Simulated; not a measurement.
## The (000-1) surface of wurtzite CdS, S-terminated, 2x2 with 1 H on 4 top atoms (bottom of the slab: 2 H on 4 bottom sites)

Method: PBE (plane waves to 420 eV, PAW).

Slab: 35 atoms, 14.3 Å thick at the start with caps and adatoms; k 3x3x1, smearing 0.025 eV, dipole-corrected; 8 atoms held, the rest relaxed; symmetry of the start imposed; spin-polarised, no spin-orbit, no U. The slab shows no gap over 0.04 eV on its mesh. The starting moment vanished. It is one candidate, not shown to be the stable structure of the face.

The work function of the top face comes out as 6.30 eV. The energy released by relaxation is 1.32 eV. The cost is about 90 core-minutes (a rough figure).
